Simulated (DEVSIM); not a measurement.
Device: abrupt In0.49Ga0.51P n-p junction, at 300 K.

Layer 1 from the left is In0.49Ga0.51P, thickness (μm) 16.0, Nd (cm⁻³) 5.5e15, τn (s) 3.6e-9, τp (s) 3.6e-9. Layer 2 from the left is In0.49Ga0.51P, thickness (μm) 9.00, Na (cm⁻³) 1.8e14, τn (s) 3.6e-9, τp (s) 3.6e-9.

Left contact: ohmic. Right contact: ohmic. Voltage is applied to the left contact. Recombination: SRH at mid-gap. Mobility is constant in doping.

This is a model device: material constants are rounded textbook-type values typed into the input, and sizes, dopings and lifetimes were drawn at random. Values at 300 K.

In0.49Ga0.51P: gap (eV) 1.89, affinity (eV) 4, permittivity 11.8, Nc (cm⁻³) 9e17, Nv (cm⁻³) 1.3e19, μn (cm²/Vs) 1500, μp (cm²/Vs) 80.

Model (solved in DEVSIM): 1D drift-diffusion, Boltzmann statistics, complete ionisation; no tunnelling, impact ionisation, image-force lowering or self-heating.

Task: What does the simulation give for the largest field in the device at zero bias, the dark forward voltage at 1 A/cm²?

Result: largest field in the device at zero bias 8900 V/cm; dark forward voltage at 1 A/cm² 1.471 V.
